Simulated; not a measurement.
zinc blende InP, (111) cell, on its own PBE lattice.

```
CELL_PARAMETERS angstrom
      4.21436     0.00000     0.00000
     -2.10718     3.64974     0.00000
      0.00000     0.00000    10.32302
ATOMIC_POSITIONS crystal
  In 0.00000 0.00000 0.00000
  P  0.00000 0.00000 0.25000
  In 0.33333 0.66667 0.33333
  P  0.33333 0.66667 0.58333
  In 0.66667 0.33333 0.66667
  P  0.66667 0.33333 0.91667
```

Values marked by level come from PBE (plane waves to 420 eV, PAW); r2SCAN (plane waves to 500 eV, PAW); PBE with spin-orbit coupling (plane waves to 420 eV, PAW); HSE06 (plane waves to 420 eV, PAW); HSE06 with spin-orbit coupling (plane waves to 420 eV, PAW). Geometries and values that name no level are of the first. Values not marked SOC have no spin–orbit coupling; PBE gaps are too small against experiment. Its k-point mesh 9×9×3, Fermi–Dirac width 0.01 eV. HSE06 ran on meshes of its own (6×6×2); its edges and gaps are taken over the mesh and over extra points off it, mostly where PBE has its edges.

All levels ran on one geometry.

```tsv
level	mesh	gap (eV)	valence edge over the mean potential (eV)	conduction edge (eV)
PBE	9×9×3	0.44	3.21	3.65
r2SCAN	9×9×3	0.87	3.03	3.90
HSE06	6×6×2	(withheld)	(withheld)	(withheld)
PBE+SOC	9×9×3	0.41	3.24	3.65
HSE06+SOC	6×6×2	(withheld)	(withheld)	(withheld)
```

Task: What belongs in the gaps?

Result: 
- HSE06, gap (eV): 1.18
- HSE06, valence edge over the mean potential (eV): 2.80
- HSE06, conduction edge (eV): 3.98
- HSE06+SOC, gap (eV): 1.15
- HSE06+SOC, valence edge over the mean potential (eV): 2.83
- HSE06+SOC, conduction edge (eV): 3.98
